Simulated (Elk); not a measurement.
A self-consistent single point of MnPd (P4/mmm, 2 atoms in the cell) with Elk.

Level of theory: LDA (PW92), spin-orbit coupling in second variation, all-electron FP-LAPW, Elk's shipped species files, APW+lo basis with extra local orbitals run with Elk 10.2.4.

```yaml
crystal:
  lattice:
    - [3.00107, 0.00000, 0.00000]
    - [0.00000, 3.00107, 0.00000]
    - [0.00000, 0.00000, 3.34348]
  atoms:
    - { symbol: Mn, position: [0.00000, 0.00000, 0.00000], spin: 4.0 }
    - { symbol: Pd, position: [0.50000, 0.50000, 0.50000] }
```
(The spins are starting values, not results.)

Reference input (self-consistent single point, DFT, LDA (PW92), all-electron FP-LAPW, Elk's shipped species files, APW+lo basis with extra local orbitals): xctype = 3; spinpol = true; rgkmax = 7.5; stype = 3; swidth = 0.00367493 Ha; ngridk = 9 9 8; reducebf = 0.5; gmaxvr = 14 1/bohr; nxlo = 2; lorbcnd = true; rmtscf = 0.96; lmaxi = 3. This run's input differs from it in these lines:

```diff
@@ -7,2 +7,5 @@
 spinpol
+  .true.
+
+spinorb
   .true.
```

Output (repeated stretches shortened):

```
│ Self-consistent loop started │
│ Loop number : 1 │
 total energy                :     -6166.77449481
 total moment                :   0.3927773148E-19 -0.5439008795E-19   1.437212949
│ Loop number : 2 │
 total energy                :     -6169.04534361
 total moment                :   0.1129610376E-18 -0.1199340258E-19   1.806070360
RMS change in Kohn-Sham potential (target) :   0.9769524487     (  0.1000000000E-05)
Absolute change in total energy (target)   :    2.270848798     (  0.1000000000E-03)
│ Loop number : 3 │
 total energy                :     -6181.96598807
   [... lines left out ...]
│ Loop number : 19 │
 total energy                :     -6198.87483625
 total moment                :  -0.9687174174E-20 -0.3083699955E-19   4.417594169
RMS change in Kohn-Sham potential (target) :   0.8708546846E-06 (  0.1000000000E-05)
Absolute change in total energy (target)   :   0.2422709749E-03 (  0.1000000000E-03)
│ Loop number : 20 │
 total energy                :     -6198.87486745
 total moment                :   0.3094411993E-19 -0.2230945621E-19   4.417599092
RMS change in Kohn-Sham potential (target) :   0.5093283705E-06 (  0.1000000000E-05)
Absolute change in total energy (target)   :   0.2935836801E-04 (  0.1000000000E-03)
Convergence targets achieved

│ Loop number : 21 │

Energies :
 Fermi                       :     0.289309868756
 xc effective B-field        :    -0.264292603403
 external B-field            :      0.00000000000
 total energy                :     -6198.87489105
 (external B-field energy excluded from total)

Density of states at Fermi energy :    28.24821058
 (states/Hartree/unit cell)

Estimated indirect band gap :   0.2202937461E-02
 from k-point     96 to k-point     81
Estimated direct band gap   :   0.2536088641E-02
 at k-point     96

Charges :
 core                        :    38.00000000
 valence                     :    33.00000000
 interstitial                :    2.614934871
 muffin-tins (core leakage)
  species :    1 (Mn)
   atom    1                 :    23.49105677     (  0.6799893981E-11)
  species :    2 (Pd)
   [... lines left out ...]
 muffin-tins
  species :    1 (Mn)
   atom    1                 :   0.3764566514E-20  0.2258919747E-21   3.846604354
  species :    2 (Pd)
   atom    1                 :  -0.6445873038E-21 -0.6141937011E-20  0.3893561471
 total in muffin-tins        :   0.3119979210E-20 -0.5916045036E-20   4.235960501
 total moment                :  -0.9353734422E-21 -0.5655736328E-20   4.417601164

│ Self-consistent loop stopped │
```

The run converged in 21 iterations. The count includes the last loop, which Elk runs after its targets are met. Against the reference run the size of the net moment stays at 2.21 μB/atom.

The starting cell comes from a database of computed structures (which also holds hypothetical and non-ambient phases and stackings), without a prior relaxation at this level. The order here is ferromagnetic, the only one that a cell with a single Mn atom can hold besides a non-magnetic state. Real tetragonal MnPd is an antiferromagnet, which needs a larger cell, so the net moment isn't that of its ground state. Values depend on the basis (sphere radii, cutoffs, local orbitals), which need not be converged. The log's line on a gap gives a spacing of levels on this mesh, which the program prints for metals too.

Cost on one core of a shared machine: roughly 90 s.
